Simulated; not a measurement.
```xyz
40
Lattice="4.3828 0.0000 0.0000 -2.1914 3.7956 0.0000 0.0000 0.0000 64.8056" Properties=species:S:1:pos:R:3 pbc="T T T"
Zn     0.0000     2.5304    -0.1368
Se     0.0000     2.5304     2.3484
Zn     2.1914     1.2652     3.0412
Se     2.1914     1.2652     5.5277
Zn     0.0000     2.5304     6.2222
Se     0.0000     2.5304     8.7081
Zn     2.1914     1.2652     9.4031
Se     2.1914     1.2652    11.8888
Zn     0.0000     2.5304    12.5840
Se     0.0000     2.5304    15.0696
Zn     2.1914     1.2652    15.7647
Se     2.1914     1.2652    18.2502
Zn     0.0000     2.5304    18.9452
Se     0.0000     2.5304    21.4307
Zn     2.1914     1.2652    22.1256
Se     2.1914     1.2652    24.6111
Zn     0.0000     2.5304    25.3060
Se     0.0000     2.5304    27.7915
Zn     2.1914     1.2652    28.4865
Se     2.1914     1.2652    30.9721
Zn     0.0000     2.5304    31.6671
Se     0.0000     2.5304    34.1528
Zn     2.1914     1.2652    34.8479
Se     2.1914     1.2652    37.3337
Zn     0.0000     2.5304    38.0289
Se     0.0000     2.5304    40.5149
Zn     2.1914     1.2652    41.2101
Se     2.1914     1.2652    43.6963
Zn     0.0000     2.5304    44.3912
Se     0.0000     2.5304    46.8777
Zn     2.1914     1.2652    47.5728
Se     2.1914     1.2652    50.0583
Zn     0.0000     2.5304    50.7462
Se     0.0000     2.5304    53.2247
Cd     2.1914     1.2652    54.1235
Se     2.1914     1.2652    56.7965
Cd     0.0000     2.5304    57.7042
Se     0.0000     2.5304    60.3787
Cd     2.1914     1.2652    61.2898
Se     2.1914     1.2652    63.9739
```

Level of theory: PBE (plane waves to 420 eV, PAW). Scalar-relativistic, without spin–orbit coupling; PBE gaps are too small against experiment. Its k-point mesh 6×6×1, Fermi–Dirac width 0.01 eV.

Q: This cell holds two materials in layers. Name them, and give its gap.

A: A (0001) superlattice of 17 layers of ZnSe and 3 of CdSe (both in the wurtzite type), in-plane lattice that of CdSe; the cell holds Zn17Se20Cd3 (ZnSe held in this type, which need not be the stable form).
The strain of bulk ZnSe held on this lattice, in plane and along the normal comes out as +8.28 %, then -4.21 %. The PBE gap of the superlattice over the mesh and listed points off it is 0.62 eV.
